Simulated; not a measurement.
Rh: response to strain

Base system: Rh in the fcc (Cu type) structure (space group Fm-3m, No. 225).

```
CELL_PARAMETERS angstrom
      0.00000     1.91502     1.91502
      1.91502     0.00000     1.91502
      1.91502     1.91502     0.00000
ATOMIC_POSITIONS crystal
  Rh 0.00000 0.00000 0.00000
```

Cartesian axes are those of the cell as printed.

Strains are applied to the cell and any free atomic positions relax; under biaxial strain the out-of-plane vector relaxes too.

Method: PBE (plane waves to 420 eV, PAW, without spin-orbit coupling).

Notes on the quantities. energy relative to the base: free energy F; pressure: mean of the normal stresses, compression positive.

| case | volume per atom | space group | energy relative to the base | pressure |
|---|---|---|---|---|
| base | 14.05 Å³ | Fm-3m (No. 225) | 0 meV/atom | 0.0 GPa |
| biaxial strain −2.85 %, plane normal [001], relaxed out of plane | 13.59 Å³ | I4/mmm (No. 139) | +35 meV/atom | 9.7 GPa |
| biaxial strain −2.06 %, plane normal [001], relaxed out of plane | … | I4/mmm (No. 139) | … | … |
| tensor shear ε_yz = +0.36 % | 14.05 Å³ | Immm (No. 71) | +0.4 meV/atom | 0.0 GPa |
| tensor shear ε_xz = +2.00 % | 14.04 Å³ | Immm (No. 71) | +13 meV/atom | 0.5 GPa |
| tensor shear ε_xy = +0.86 % | 14.04 Å³ | Immm (No. 71) | +2.4 meV/atom | 0.1 GPa |

### Question
Some entries are withheld; estimate them.

### Answer

- biaxial strain −2.06 %, plane normal [001], relaxed out of plane, volume per atom: 13.72 Å³
- biaxial strain −2.06 %, plane normal [001], relaxed out of plane, energy relative to the base: +18 meV/atom
- biaxial strain −2.06 %, plane normal [001], relaxed out of plane, pressure: 6.7 GPa

Without a gap, meshes like the base's 21×21×21 leave anisotropic stresses uncertain by several tenths of a GPa, and small strain energies with them. Stability against distortions was not tested. All final runs are without spin polarisation.

The program is a quantum-chemistry and plane-wave code.
